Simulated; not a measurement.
Consider Be2C (space group Fm-3m, No. 225; a = 4.328 Å).

Calculations: plane-wave PAW DFT at the PBE level (unnamed code 420 eV), no spin-orbit coupling.

Base values:

The lattice parameter a is 4.328 Å.

It is then changed as follows: full substitution Be → Ta, then cell and atoms are relaxed.

Tabulated Pauling electronegativity and covalent radius: Be 1.57, 0.96 Å; Ta 1.50, 1.70 Å.

### Question
What happens to the lattice parameter a?

### Answer
The lattice parameter a rises by 1.202 Å to 5.530 Å.

Whether these cells are dynamically stable was not tested. As relaxed here, Ta2C is a hypothetical phase, not in the database extracts checked. The final runs are not spin-polarised.
